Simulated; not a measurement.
InP under a change: biaxial strain −1.00 %, plane normal [001], relaxed out of plane

The parent structure is InP in the zinc blende structure (space group F-43m, No. 216; a = 5.878 Å). Axes: x, y, z lie along the cube axes.

Modification: compressive biaxial strain of 1.00 % in the plane normal to [001], as in epitaxy on a mismatched substrate; the out-of-plane cell vector and the atoms relax.

Method: PBEsol (plane waves to 420 eV, PAW, no SOC). Γ-centred 10×10×10 mesh, Fermi–Dirac width 0.05 eV.

```csv
quantity,base,changed,shift
space group,F-43m (No. 216),I-4m2 (No. 119),–
shortest interatomic distance,2.545 Å,2.538 Å,-0.007 Å
energy relative to the base (free energy F),0 meV/atom,+1.4 meV/atom,+1.4 meV/atom
"pressure (mean of the normal stresses, compression positive)",0.00 GPa,0.61 GPa,+0.61 GPa
band gap,0.57 eV,0.58 eV,+0.01 eV
gap character,direct at Γ,direct at Γ,–
electron mass,0.046 mₑ (at Γ),"0.053 mₑ out of plane, 0.047 mₑ in plane (at Γ)",–
"valence-band top at Γ (three highest levels, from the VBM)","0.00, 0.00, 0.00 eV","0.00, 0.00, -0.10 eV",–
"valley order (the lowest conduction-band minima on the path, energy above the VBM, named in the base's zone)",Γ 0.57 eV; L along ⟨111⟩ 1.38 eV; X along ⟨100⟩ 1.65 eV,Γ 0.58 eV; L along [111] 1.36 eV; X along [010] 1.56 eV; X along [001] 1.68 eV,–
out-of-plane strain,–,+1.11 %,–
ratio −ε⊥/ε∥,–,1.11,–
mean in-plane stress (compression positive),–,+0.9 GPa,–
```

Final structure (turned so that z lies along the plane normal):

```
CELL_PARAMETERS angstrom
      4.11511     0.00000     0.00000
      0.00000     4.11511     0.00000
      2.05756    -2.05756     2.97181
ATOMIC_POSITIONS crystal
  In 0.00000 0.00000 0.00000
  P  0.75000 0.75000 0.50000
```

Effective masses come from finite differences of ±0.01 Å⁻¹. No phonon test of stability was made. Labels are those of the standard path for the cell's own space group.

The program is a code for electronic structure.
